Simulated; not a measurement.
# CsPbCl3: response to strain

Consider CsPbCl3 in the cubic perovskite structure (space group Pm-3m, No. 221; a = 5.6188 Å). Axes: x, y, z lie along the cube axes.

Strains are applied to the cell and any free atomic positions relax; under biaxial strain the out-of-plane vector relaxes too; under stress the whole cell relaxes.

Level of theory: PBEsol, PAW, 420 eV (no spin-orbit coupling).

Notes on the quantities. energy relative to the base: free energy F.

| case | gap character | energy relative to the base | band gap | shortest interatomic distance |
|---|---|---|---|---|
| base | – | 0 meV/atom | 1.83 eV | 2.809 Å |
| biaxial strain −4.69 %, plane normal [001], relaxed out of plane | direct at A | +38 meV/atom | 1.04 eV | 2.678 Å |
| biaxial strain −4.77 %, plane normal [110], relaxed out of plane | direct at T | +23 meV/atom | 1.23 eV | 2.675 Å |
| biaxial strain −0.53 %, plane normal [111], relaxed out of plane | direct at T | +0.1 meV/atom | 1.80 eV | 2.806 Å |
| uniaxial strain ε_zz = +1.05 % | direct at A | +0.7 meV/atom | 1.83 eV | 2.809 Å |
| uniaxial stress, 3 GPa tension along z | direct at A | [?] | [?] | 2.783 Å |

**Question.** What belongs in the blanks?

**Answer.** 
- uniaxial stress, 3 GPa tension along z, energy relative to the base: +34 meV/atom
- uniaxial stress, 3 GPa tension along z, band gap: 1.64 eV

With Pb present, leaving out spin-orbit coupling can change the band edges. Stability under load was not tested beyond the relaxation. Many cubic perovskites are stable only at high temperature; tilts and polar distortions were not tested. This is not the structure that CsPbCl3 has at room temperature and ambient pressure. k-point labels follow each cell's own Brillouin zone.
